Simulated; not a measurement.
## Input and output of a self-consistent single point for TiCo (P4mm, 2 atoms in the cell) (unnamed code)

Method: LDA (PW92), PAW files made with PBE (plane waves; the unnamed code).

This input was run:

Unnamed-code input:
```yaml
# TiCo
crystal:
  lattice:
    - [2.981030, 0.000000, 0.000000]
    - [0.000000, 2.981030, 0.000000]
    - [0.000000, 0.000000, 2.981030]
  atoms:
    - { symbol: Ti, position: [0.000000, 0.000000, 0.016773] }
    - { symbol: Co, position: [0.500000, 0.500000, 0.500000] }
basis:
  ecutwfc: 420.0 eV
kpoints:
  mp_grid:
    grid: [11, 11, 11]
hamiltonian:
  xc: lda
  pseudopotentials:
    paw: { folder: ./paw }
    kind: paw
scf:
  occupations:
    method: fermi_dirac
    width: 0.1 eV
output:
  forces: true
  eigenvalues: true
  stress: true
```

Log, with long lists cut:

```
WARN dft: RAYON_NUM_THREADS=1 ignored (pool sized by the plan → 1); use --threads N
Pseudopotentials: kind: paw
Pseudopotential: Ti, paw, valence charge 12
Pseudopotential: Co, paw, valence charge 17
Crystal: 2 atoms, lattice volume = 26.491 Å³
Basis set: ecut = 420 eV, 485 PW (Γ)
Bands: 19, of which v1, the nominal top of the filled ones, is band 15 counted from 1 (14 counted from 0)
Symmetry: 8 space group operations
Space group: P4mm (ITA 99), of the structure as read, at distance tolerance 3.0e-5 Å
k-points: 126 of 1331 (time reversal used)
PAW frozen core: Ti, regenerated for the run's functional, and the local potential with it
PAW frozen core: Co, regenerated for the run's functional, and the local potential with it
Initial density: superposition of atomic densities (chi_scale 0.1, normalization cell, long waves kept (reshape's long-wave potential 0.00 eV rms))
Initial wavefunctions: pseudopotential atomic-orbital guess
Eigensolver: davidson
Functional: x = slater, c = lda
SCF iter   1: F=—  HF=-7514.252238 eV  |F-HF|=—  |Δ(HF+E_count)|=         —  Δρ=6.58e-2  dr2=1.35e0  ethr=3.10e-3  ⟨swp⟩=3.9  Hψ=9099  notcnv=0
all-band conjugate gradients solve this SCF's bands
preconditioner: auto → none
SCF iter   2: F=—  HF=-7514.136439 eV  |F-HF|=—  |Δ(HF+E_count)|=   1.16e-1  Δρ=1.02e-1  dr2=3.05e0  ethr=3.10e-3  ⟨swp⟩=2.4  Hψ=4434  notcnv=0
SCF iter   3: F=—  HF=-7513.936997 eV  |F-HF|=—  |Δ(HF+E_count)|=   1.99e-1  Δρ=4.74e-2  dr2=5.08e-1  ethr=3.10e-3  ⟨swp⟩=2.1  Hψ=3445  notcnv=0
SCF iter   4: F=—  HF=-7513.919086 eV  |F-HF|=—  |Δ(HF+E_count)|=   1.79e-2  Δρ=4.77e-3  dr2=6.63e-3  ethr=1.75e-3  ⟨swp⟩=2.0  Hψ=2828  notcnv=0
SCF iter   5: F=—  HF=-7513.919282 eV  |F-HF|=—  |Δ(HF+E_count)|=   1.96e-4  Δρ=2.07e-3  dr2=1.15e-3  ethr=2.29e-5  ⟨swp⟩=1.6  Hψ=3025  notcnv=0
SCF iter   6: F=—  HF=-7513.919168 eV  |F-HF|=—  |Δ(HF+E_count)|=   1.14e-4  Δρ=9.97e-4  dr2=2.44e-4  ethr=3.97e-6  ⟨swp⟩=1.1  Hψ=2408  notcnv=0
SCF iter   7: F=—  HF=-7513.919153 eV  |F-HF|=—  |Δ(HF+E_count)|=   1.50e-5  Δρ=6.84e-5  dr2=1.77e-6  ethr=8.40e-7  ⟨swp⟩=1.0  Hψ=2394  notcnv=0
SCF iter   8: F=—  HF=-7513.919149 eV  |F-HF|=—  |Δ(HF+E_count)|=   3.54e-6  Δρ=3.12e-5  dr2=3.22e-7  ethr=6.10e-9  ⟨swp⟩=2.1  Hψ=3182  notcnv=0
SCF iter   9: F=-7513.919149 eV  HF=-7513.919149 eV  |F-HF|=2.31e-10  |Δ(HF+E_count)|=   2.43e-8  Δρ=1.30e-6  dr2=3.16e-10  ethr=3.45e-10  ⟨swp⟩=4.1  Hψ=7751  notcnv=0
SCF 1 converged in 9 iterations: F = -7513.919149 eV  dr2 = 3.16e-10
SCF converged after 9 iterations
Free energy (F): -7513.919149 eV
Harris-Foulkes:  -7513.919149 eV  (|F-HF|=2.31e-10)
Internal energy: -7513.830240 eV  (E = F + TS)
E sigma→0 (E₀):  -7513.874694 eV
Entropy (-TS):   -0.088910 eV (-44.455 meV/atom)
Fermi energy:    16.269636 eV
--- Per-component energies (eV) ---
  E_band       = -405.698316
  E_kinetic    = 574.793473
  E_local      = -3762.940640  (includes V_loc(G=0)·N_el)
  E_nonlocal   = 502.753606
  E_hartree    = 1637.411961
  E_xc         = -207.761658
  E_vxc        = -264.751766  (∫ρ·V_xc dr)
  E_paw        = -2501.968323  (= ΣΔE_a)
  E_vpaw       = -730.377716  (= ΣTr[D̂ρ^β])
  E_aug_tail   = -0.000118  (compensation charges beyond the density's cutoff)
  E_ewald      = -3756.862742
  E_core_change = 0.744202  (= ΣΔE_core)
  E_smearing   = -0.088910  (= −TS)
  E_closure    = -0.000000  (closes the sum)
  Σ components = -7513.919149   (vs F -7513.919149, Δ=0.00e0)
--- Forces (eV/Å), atoms counted from 1 ---
  atom   1  Ti     0.00000000     0.00000000    -0.16611896
  atom   2  Co    -0.00000000     0.00000000     0.16611860
  max |Σ_I F_I| component: 3.52e-7 eV/Å
--- Stress (GPa, compression-positive) ---
      -14.076228       0.000000       0.000000
        0.000000     -14.076228       0.000000
       -0.000000       0.000000     -14.148012
  P = ⅓ Tr σ = -14.1002 GPa (-141.002 kbar)
  The stress holds the Pulay correction. Without it, at fixed plane waves, as pw.x and ABINIT print it: P = -14.1617 GPa
--- Band table (eV; the first three rows and the last of 126) ---
  k-point 0: bands = ["-77.8835", "-41.5803", "-41.5803", "-41.5788", "-40.2658", "-16.6743", "-16.6736", "-16.6736", "8.6494", "12.4962", "12.5071", "14.8379", "14.8469", "14.8469", "17.0473", "17.0669", "19.0314", "19.0314", "19.0407"]
  k-point 1: bands = ["-77.8834", "-41.5822", "-41.5801", "-41.5801", "-40.2616", "-16.6999", "-16.6719", "-16.6719", "8.8139", "12.5698", "12.5828", "14.8359", "14.8359", "14.8684", "16.9822", "17.0800", "18.8061", "18.8061", "19.0033"]
  k-point 2: bands = ["-77.8831", "-41.5910", "-41.5796", "-41.5796", "-40.2505", "-16.7680", "-16.6671", "-16.6671", "9.2926", "12.7772", "12.7839", "14.8099", "14.8099", "14.9528", "16.7373", "17.1441", "18.2802", "18.2802", "18.9001"]
  k-point 125: bands = ["-77.8789", "-41.5999", "-41.5999", "-41.5982", "-40.1709", "-16.9061", "-16.9055", "-16.9055", "13.7477", "13.8594", "13.8612", "14.1992", "14.2162", "14.2264", "15.7698", "15.7714", "19.3240", "19.3247", "23.3347"]
```

The run converged in 9 iterations.

The starting cell has typed, rounded lattice constants, without a prior relaxation at this level. Its lattice was rescaled by up to half a per cent. One atom was moved a little off its site on purpose. Spin polarisation is off. With a pressure of about -14 GPa the cell is away from its equilibrium volume at this level. The unnamed code's pressure includes its estimate of the finite-basis (Pulay) stress.
